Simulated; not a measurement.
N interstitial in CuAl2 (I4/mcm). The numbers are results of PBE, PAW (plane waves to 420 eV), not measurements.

Input file:

Input:
```yaml
crystal:
  lattice:
    - [6.05724191, 6.05724191, 0.0]
    - [-6.05724191, 6.05724191, 0.0]
    - [0.0, 0.0, 9.75334048]
  atoms:
    - { symbol: Al, position: [0.0915643, 0.25, 0.25] }
    - { symbol: Al, position: [0.0915643, 0.75, 0.0] }
    - { symbol: Al, position: [0.25, 0.0915643, 0.0] }
    - { symbol: Al, position: [0.25, 0.4084357, 0.0] }
    - { symbol: Al, position: [0.25, 0.5915643, 0.25] }
    - { symbol: Al, position: [0.25, 0.9084357, 0.25] }
    - { symbol: Al, position: [0.4084357, 0.25, 0.25] }
    - { symbol: Al, position: [0.4084357, 0.75, 0.0] }
    - { symbol: Al, position: [0.5915643, 0.25, 0.0] }
    - { symbol: Al, position: [0.5915643, 0.75, 0.25] }
    - { symbol: Al, position: [0.75, 0.0915643, 0.25] }
    - { symbol: Al, position: [0.75, 0.4084357, 0.25] }
    - { symbol: Al, position: [0.75, 0.5915643, 0.0] }
    - { symbol: Al, position: [0.75, 0.9084357, 0.0] }
    - { symbol: Al, position: [0.9084357, 0.25, 0.0] }
    - { symbol: Al, position: [0.9084357, 0.75, 0.25] }
    - { symbol: Cu, position: [0.0, 0.0, 0.125] }
    - { symbol: Cu, position: [0.0, 0.0, 0.375] }
    - { symbol: Cu, position: [0.0, 0.5, 0.125] }
    - { symbol: Cu, position: [0.0, 0.5, 0.375] }
    - { symbol: Cu, position: [0.5, 0.0, 0.125] }
    - { symbol: Cu, position: [0.5, 0.0, 0.375] }
    - { symbol: Cu, position: [0.5, 0.5, 0.125] }
    - { symbol: Cu, position: [0.5, 0.5, 0.375] }
    - { symbol: Al, position: [0.0915643, 0.25, 0.75] }
    - { symbol: Al, position: [0.0915643, 0.75, 0.5] }
    - { symbol: Al, position: [0.25, 0.0915643, 0.5] }
    - { symbol: Al, position: [0.25, 0.4084357, 0.5] }
    - { symbol: Al, position: [0.25, 0.5915643, 0.75] }
    - { symbol: Al, position: [0.25, 0.9084357, 0.75] }
    - { symbol: Al, position: [0.4084357, 0.25, 0.75] }
    - { symbol: Al, position: [0.4084357, 0.75, 0.5] }
    - { symbol: Al, position: [0.5915643, 0.25, 0.5] }
    - { symbol: Al, position: [0.5915643, 0.75, 0.75] }
    - { symbol: Al, position: [0.75, 0.0915643, 0.75] }
    - { symbol: Al, position: [0.75, 0.4084357, 0.75] }
    - { symbol: Al, position: [0.75, 0.5915643, 0.5] }
    - { symbol: Al, position: [0.75, 0.9084357, 0.5] }
    - { symbol: Al, position: [0.9084357, 0.25, 0.5] }
    - { symbol: Al, position: [0.9084357, 0.75, 0.75] }
    - { symbol: Cu, position: [0.0, 0.0, 0.625] }
    - { symbol: Cu, position: [0.0, 0.0, 0.875] }
    - { symbol: Cu, position: [0.0, 0.5, 0.625] }
    - { symbol: Cu, position: [0.0, 0.5, 0.875] }
    - { symbol: Cu, position: [0.5, 0.0, 0.625] }
    - { symbol: Cu, position: [0.5, 0.0, 0.875] }
    - { symbol: Cu, position: [0.5, 0.5, 0.625] }
    - { symbol: Cu, position: [0.5, 0.5, 0.875] }
    - { symbol: N, position: [0.25, 0.616, 0.05945] }
  host:
    repeats: [1, 1, 2]
    atoms:
      - { symbol: Al, position: [0.0915643, 0.25, 0.5] }
      - { symbol: Al, position: [0.0915643, 0.75, 0.0] }
      - { symbol: Al, position: [0.25, 0.0915643, 0.0] }
      - { symbol: Al, position: [0.25, 0.4084357, 0.0] }
      - { symbol: Al, position: [0.25, 0.5915643, 0.5] }
      - { symbol: Al, position: [0.25, 0.9084357, 0.5] }
      - { symbol: Al, position: [0.4084357, 0.25, 0.5] }
      - { symbol: Al, position: [0.4084357, 0.75, 0.0] }
      - { symbol: Al, position: [0.5915643, 0.25, 0.0] }
      - { symbol: Al, position: [0.5915643, 0.75, 0.5] }
      - { symbol: Al, position: [0.75, 0.0915643, 0.5] }
      - { symbol: Al, position: [0.75, 0.4084357, 0.5] }
      - { symbol: Al, position: [0.75, 0.5915643, 0.0] }
      - { symbol: Al, position: [0.75, 0.9084357, 0.0] }
      - { symbol: Al, position: [0.9084357, 0.25, 0.0] }
      - { symbol: Al, position: [0.9084357, 0.75, 0.5] }
      - { symbol: Cu, position: [0.0, 0.0, 0.25] }
      - { symbol: Cu, position: [0.0, 0.0, 0.75] }
      - { symbol: Cu, position: [0.0, 0.5, 0.25] }
      - { symbol: Cu, position: [0.0, 0.5, 0.75] }
      - { symbol: Cu, position: [0.5, 0.0, 0.25] }
      - { symbol: Cu, position: [0.5, 0.0, 0.75] }
      - { symbol: Cu, position: [0.5, 0.5, 0.25] }
      - { symbol: Cu, position: [0.5, 0.5, 0.75] }
basis:
  ecutwfc: 420
  ecutrho_ratio: 4
  xc_grid: 2
kpoints:
  mp_grid: { grid: [4, 4, 4], shift: [0.5, 0.5, 0.5] }
hamiltonian:
  xc: pbe
  dispersion: none
  pseudopotentials: { kind: paw }
scf:
  n_extra_bands: 50
  occupations: { method: fermi_dirac, width: 0.05 }
relax:
  f_tol: 0.02
  max_steps: 90
checkpoint:
  write: qp0m0.run
  write_every: 1000
output:
  forces: true
```

Output (later SCF tables left out, long numbers rounded):

```
Relaxation: its limit of steps is 90 (relax.max_steps)
WARN dft: RAYON_NUM_THREADS=4 ignored (pool sized by the plan → 4); use --threads N
Pseudopotentials: kind: paw
Pseudopotential: Al, paw, valence charge 3
Pseudopotential: Cu, paw, valence charge 19
Pseudopotential: N, paw, valence charge 5
Functional definition: PBE
Crystal: 49 atoms, lattice volume = 715.704 Å³
Basis set: ecut = 420 eV, 13953 PW (Γ), exchange–correlation on 120×120×144 points (8 copies of the dense FFT grid, shifted against one another)
Bands: 253, of which v1, the nominal top of the filled ones, is band 203 counted from 1 (202 counted from 0)
Symmetry: 2 space group operations
Space group: Pm (ITA 6), of the structure as read, at distance tolerance 8.9e-5 Å
k-points: 16 of 64 (time reversal used)
Initial density: superposition of atomic densities (neutral atoms: chi_scale 0, normalization atom), corrected by the library's trained network
Initial wavefunctions: pseudopotential atomic-orbital guess
Eigensolver: davidson
Functional: x = pbe(κ = 0.804, μ = 0.219515), c = pbe(β = 0.066725)
SCF iter   1: F=—  HF=-123594.075381 eV  |F-HF|=—  |Δ(HF+E_count)|=         —  Δρ=4.69e-3  dr2=2.05e-1  ethr=1.77e-3  ⟨swp⟩=5.8  Hψ=15981  notcnv=0  defer=243
all-band conjugate gradients solve this SCF's bands
preconditioner: auto → Kerker (q_TF=auto, 2.481 Å⁻¹)
SCF iter   2: F=—  HF=-123594.058404 eV  |F-HF|=—  |Δ(HF+E_count)|=   1.70e-2  Δρ=1.48e-3  dr2=4.71e-2  ethr=5.06e-5  ⟨swp⟩=2.2  Hψ=5206  notcnv=0  defer=524
SCF iter   3: F=—  HF=-123594.052548 eV  |F-HF|=—  |Δ(HF+E_count)|=   5.86e-3  Δρ=1.19e-3  dr2=2.23e-2  ethr=1.16e-5  ⟨swp⟩=2.8  Hψ=5802  notcnv=0  defer=524
SCF iter   4: F=—  HF=-123594.049469 eV  |F-HF|=—  |Δ(HF+E_count)|=   3.08e-3  Δρ=2.20e-4  dr2=9.39e-4  ethr=5.50e-6  ⟨swp⟩=2.2  Hψ=5290  notcnv=0  defer=524
SCF iter   5: F=—  HF=-123594.049593 eV  |F-HF|=—  |Δ(HF+E_count)|=   1.25e-4  Δρ=1.06e-4  dr2=8.57e-5  ethr=2.32e-7  ⟨swp⟩=2.1  Hψ=5667  notcnv=0  defer=524
SCF iter   6: F=—  HF=-123594.049585 eV  |F-HF|=—  |Δ(HF+E_count)|=   8.30e-6  Δρ=5.60e-5  dr2=1.51e-5  ethr=2.12e-8  ⟨swp⟩=2.0  Hψ=6493  notcnv=0  defer=523
SCF iter   7: F=-123594.049579 eV  HF=-123594.049583 eV  |F-HF|=4.68e-6  |Δ(HF+E_count)|=   1.90e-6  Δρ=2.33e-5  dr2=4.57e-6  ethr=2.47e-9  ⟨swp⟩=3.1  Hψ=10624  notcnv=0
SCF 1 converged in 7 iterations: F = -123594.049579 eV  dr2 = 4.57e-6
relax step   1: F+E_penalty+E_count = -123594.04957855 eV  Δ(F+E_penalty+E_count) = +0.000e0 eV  max|allowed force component| = 1.617e0 eV/Å  Δτ_max = 0.0000 Å  (7 SCF iters, dr2 threshold 1.00e-5 eV, accepted)
relax step   2: F+E_penalty+E_count = -123594.59288227 eV  Δ(F+E_penalty+E_count) = -5.433e-1 eV  max|allowed force component| = 7.303e-1 eV/Å  Δτ_max = 0.1462 Å  (6 SCF iters, dr2 threshold 1.00e-4 eV, accepted)
relax step   3: F+E_penalty+E_count = -123594.88836957 eV  Δ(F+E_penalty+E_count) = -2.955e-1 eV  max|allowed force component| = 3.526e-1 eV/Å  Δτ_max = 0.1767 Å  (7 SCF iters, dr2 threshold 3.33e-5 eV, accepted)
relax step   4: F+E_penalty+E_count = -123594.96388979 eV  Δ(F+E_penalty+E_count) = -7.552e-2 eV  max|allowed force component| = 2.023e-1 eV/Å  Δτ_max = 0.2000 Å  (7 SCF iters, dr2 threshold 2.53e-5 eV, accepted)
relax step   5: F+E_penalty+E_count = -123595.00110721 eV  Δ(F+E_penalty+E_count) = -3.722e-2 eV  max|allowed force component| = 9.699e-2 eV/Å  Δτ_max = 0.1037 Å  (6 SCF iters, dr2 threshold 9.54e-6 eV, accepted)
relax step   6: F+E_penalty+E_count = -123595.05264060 eV  Δ(F+E_penalty+E_count) = -5.153e-2 eV  max|allowed force component| = 2.124e-1 eV/Å  Δτ_max = 0.1792 Å  (8 SCF iters, dr2 threshold 2.16e-6 eV, accepted)
relax step   7: F+E_penalty+E_count = -123595.19921040 eV  Δ(F+E_penalty+E_count) = -1.466e-1 eV  max|allowed force component| = 5.043e-1 eV/Å  Δτ_max = 0.1914 Å  (7 SCF iters, dr2 threshold 1.04e-5 eV, accepted)
relax step   8: F+E_penalty+E_count = -123595.48892336 eV  Δ(F+E_penalty+E_count) = -2.897e-1 eV  max|allowed force component| = 4.938e-1 eV/Å  Δτ_max = 0.2000 Å  (6 SCF iters, dr2 threshold 1.00e-4 eV, accepted)
relax step   9: F+E_penalty+E_count = -123595.65433800 eV  Δ(F+E_penalty+E_count) = -1.654e-1 eV  max|allowed force component| = 6.854e-1 eV/Å  Δτ_max = 0.1952 Å  (6 SCF iters, dr2 threshold 1.00e-4 eV, accepted)
relax step  10: F+E_penalty+E_count = -123595.77482391 eV  Δ(F+E_penalty+E_count) = -1.205e-1 eV  max|allowed force component| = 3.250e-2 eV/Å  Δτ_max = 0.1205 Å  (6 SCF iters, dr2 threshold 1.00e-4 eV, accepted)
relax step  11: F+E_penalty+E_count = -123595.77483747 eV  Δ(F+E_penalty+E_count) = -1.356e-5 eV  max|allowed force component| = 3.154e-2 eV/Å  Δτ_max = 0.0000 Å  (6 SCF iters, accepted)
relax step  12: F+E_penalty+E_count = -123595.77580675 eV  Δ(F+E_penalty+E_count) = -9.693e-4 eV  max|allowed force component| = 2.793e-3 eV/Å  Δτ_max = 0.0090 Å  (6 SCF iters, accepted)
the relaxation is at rest under the 2 symmetry operations that the run kept from its start: a minimum is not shown …
SCF converged after 6 iterations
Free energy (F): -123595.775807 eV
Harris-Foulkes:  -123595.775807 eV  (|F-HF|=3.03e-8)
Internal energy: -123595.664008 eV  (E = F + TS)
E sigma→0 (E₀):  -123595.719907 eV
Entropy (-TS):   -0.111799 eV (-2.282 meV/atom)
Fermi energy:    10.490775 eV
--- Per-component energies (eV) ---
  E_band       = -7401.003420
  E_kinetic    = 5668.257365
  E_local      = -99230.571002  (includes V_loc(G=0)·N_el)
  E_nonlocal   = 6518.025255
  E_hartree    = 44873.874941
  E_xc         = -2784.491771
  E_vxc        = -2879.523828  (∫ρ·V_xc dr)
  E_paw        = -41610.392703  (= ΣΔE_a)
  E_vpaw       = -7224.948881  (= ΣTr[D̂ρ^β])
  E_aug_tail   = 0.004718  (compensation charges beyond the density's cutoff)
  E_ewald      = -37030.370811
  E_smearing   = -0.111799  (= −TS)
  E_closure    = -0.000000  (closes the sum)
  Σ components = -123595.775807   (vs F -123595.775807, Δ=0.00e0)
  [band-id]    e_kinetic+e_local+e_nonlocal+2·e_hartree+e_vxc+e_vpaw+e_augmentation_tail = -7401.006491   (vs E_band -7401.003420, Δ=-3.07e-3)
--- Forces (eV/Å), atoms counted from 1 ---
  atom   1  Al     0.00176374    -0.00033081     0.00036855
  atom   2  Al    -0.00115310    -0.00142746     0.00031501
  atom   3  Al     0.00084214    -0.00084214    -0.00007395
  atom   4  Al     0.00053841    -0.00053841    -0.00089093
  atom   5  Al     0.00261400    -0.00261400    -0.00090310
  atom   6  Al    -0.00279373     0.00279373     0.00065780
  atom   7  Al     0.00033081    -0.00176374     0.00036855
  atom   8  Al     0.00142746     0.00115310     0.00031501
  atom   9  Al    -0.00003224    -0.00013472     0.00006505
  atom  10  Al    -0.00019303     0.00055341    -0.00102884
  atom  11  Al    -0.00000591     0.00000591     0.00018306
  atom  12  Al    -0.00053872     0.00053872    -0.00178916
  atom  13  Al     0.00125087    -0.00125087    -0.00038202
  atom  14  Al     0.00064643    -0.00064643     0.00125476
  atom  15  Al     0.00013472     0.00003224     0.00006505
  atom  16  Al    -0.00055341     0.00019303    -0.00102884
  atom  17  Cu    -0.00033193    -0.00166013    -0.00038845
  atom  18  Cu    -0.00059638     0.00012164    -0.00077966
  atom  19  Cu    -0.00017114    -0.00025313     0.00001044
  atom  20  Cu    -0.00039194     0.00010975     0.00000080
  atom  21  Cu     0.00166013     0.00033193    -0.00038845
  atom  22  Cu    -0.00012164     0.00059638    -0.00077966
  atom  23  Cu     0.00025313     0.00017114     0.00001044
  atom  24  Cu    -0.00010975     0.00039194     0.00000080
  atom  25  Al    -0.00025151     0.00014458     0.00013802
  atom  26  Al     0.00053385    -0.00000618    -0.00093500
  atom  27  Al     0.00053025    -0.00053025     0.00157400
  atom  28  Al    -0.00023459     0.00023459    -0.00167693
  atom  29  Al    -0.00094326     0.00094326     0.00263625
  atom  30  Al    -0.00088460     0.00088460    -0.00124467
  atom  31  Al    -0.00014458     0.00025151     0.00013802
  atom  32  Al     0.00000618    -0.00053385    -0.00093500
  atom  33  Al    -0.00170678     0.00030436     0.00034539
  atom  34  Al     0.00024977     0.00016967     0.00092263
  atom  35  Al    -0.00025907     0.00025907     0.00144148
  atom  36  Al    -0.00010731     0.00010731    -0.00074211
  atom  37  Al    -0.00062860     0.00062860    -0.00043461
  atom  38  Al    -0.00012549     0.00012549     0.00016102
  atom  39  Al    -0.00030436     0.00170678     0.00034539
  atom  40  Al    -0.00016967    -0.00024977     0.00092263
  atom  41  Cu     0.00061767    -0.00027153     0.00087022
  atom  42  Cu     0.00071675     0.00062930    -0.00012732
  atom  43  Cu    -0.00011893    -0.00101779    -0.00011082
  atom  44  Cu    -0.00044399     0.00083483     0.00045394
  atom  45  Cu     0.00027153    -0.00061767     0.00087022
  atom  46  Cu    -0.00062930    -0.00071675    -0.00012732
  atom  47  Cu     0.00101779     0.00011893    -0.00011082
  atom  48  Cu    -0.00083483     0.00044399     0.00045394
  atom  49  N     -0.00065480     0.00065480    -0.00001085
  max |Σ_I F_I| component: 2.89e-5 eV/Å
--- Band table ---
  band table: none
--- Relaxed structure (12 steps of the walk, 12 accepted, 0 SCFs on fresh bases) ---
  F+E_penalty+E_count = -123595.77580675 eV   max|allowed force component| = 2.793e-3 eV/Å
  atoms:
    - { symbol: Al, position: [0.090037, 0.247314, 0.248815] }
    - { symbol: Al, position: [0.074069, 0.747282, 0.002844] }
    - { symbol: Al, position: [0.250000, 0.094535, -0.007917] }
    - { symbol: Al, position: [0.250000, 0.400136, -0.007850] }
    - { symbol: Al, position: [0.25, 0.571397, 0.244561] }
    - { symbol: Al, position: [0.250000, 0.923155, 0.244410] }
    - { symbol: Al, position: [0.409963, 0.247314, 0.248815] }
    - { symbol: Al, position: [0.425931, 0.747282, 0.002844] }
    - { symbol: Al, position: [0.593954, 0.247287, -0.006411] }
    - { symbol: Al, position: [0.597196, 0.747256, 0.255251] }
    - { symbol: Al, position: [0.750000, 0.091173, 0.253708] }
    - { symbol: Al, position: [0.750000, 0.403279, 0.253789] }
    - { symbol: Al, position: [0.75, 0.587465, -0.001460] }
    - { symbol: Al, position: [0.750000, 0.907338, -0.001542] }
    - { symbol: Al, position: [0.906046, 0.247287, -0.006411] }
    - { symbol: Al, position: [0.902804, 0.747256, 0.255251] }
    - { symbol: Cu, position: [-0.007781, 0.005144, 0.123649] }
    - { symbol: Cu, position: [0.002508, -0.004431, 0.373300] }
    - { symbol: Cu, position: [-0.007855, 0.489474, 0.123681] }
    - { symbol: Cu, position: [0.002492, 0.498907, 0.373344] }
    - { symbol: Cu, position: [0.507781, 0.005144, 0.123649] }
    - { symbol: Cu, position: [0.497492, -0.004431, 0.373300] }
    - { symbol: Cu, position: [0.507855, 0.489474, 0.123681] }
    - { symbol: Cu, position: [0.497508, 0.498907, 0.373344] }
    - { symbol: Al, position: [0.089630, 0.247252, 0.748062] }
    - { symbol: Al, position: [0.092515, 0.747252, 0.500484] }
    - { symbol: Al, position: [0.250000, 0.089638, 0.501605] }
    - { symbol: Al, position: [0.25, 0.404816, 0.501729] }
    - { symbol: Al, position: [0.25, 0.589717, 0.746826] }
    - { symbol: Al, position: [0.250000, 0.904698, 0.746881] }
    - { symbol: Al, position: [0.410370, 0.247252, 0.748062] }
    - { symbol: Al, position: [0.407485, 0.747252, 0.500484] }
    - { symbol: Al, position: [0.591604, 0.247217, 0.498522] }
    - { symbol: Al, position: [0.592390, 0.747263, 0.745628] }
    - { symbol: Al, position: [0.750000, 0.088841, 0.748708] }
    - { symbol: Al, position: [0.750000, 0.405667, 0.748853] }
    - { symbol: Al, position: [0.750000, 0.586828, 0.499301] }
    - { symbol: Al, position: [0.750000, 0.907588, 0.499227] }
    - { symbol: Al, position: [0.908396, 0.247217, 0.498522] }
    - { symbol: Al, position: [0.907610, 0.747263, 0.745628] }
    - { symbol: Cu, position: [0.000154, -0.002877, 0.623633] }
    - { symbol: Cu, position: [0.001657, -0.005214, 0.873985] }
    - { symbol: Cu, position: [0.000144, 0.497388, 0.623680] }
    - { symbol: Cu, position: [0.001654, 0.499747, 0.874021] }
    - { symbol: Cu, position: [0.499846, -0.002877, 0.623633] }
    - { symbol: Cu, position: [0.498343, -0.005214, 0.873985] }
    - { symbol: Cu, position: [0.499856, 0.497388, 0.623680] }
    - { symbol: Cu, position: [0.498346, 0.499747, 0.874021] }
    - { symbol: N, position: [0.250000, 0.747208, 0.123642] }
```
